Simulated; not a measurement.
Lattice thermal conductivity of MgS (zinc blende, F-43m) at 300 K from the phonon Boltzmann equation with three-phonon and isotope scattering (plane waves, PAW). Reference run: PBEsol, third-order constants from a 54-atom supercell out to 5.2 Å, harmonic mesh 6×6×6, k mesh 6×6×6, scattering mesh 15×15×15. The cell is a database entry relaxed within its symmetry; it need not be the phase found at ambient conditions. Dynamical quadrupoles are not included, which affects long acoustic waves in this non-centrosymmetric crystal.

| run | highest ν (THz) | κ (W/m/K) |
|---|---|---|
| PBEsol, reference | 12.59 | 31 |
| LDA | 12.85 | 32 |
| PBE | 12.42 | … |

Q: What belongs in the gaps?

A: 
- PBE, κ (W/m/K): 37

The program is a code for electronic structure.
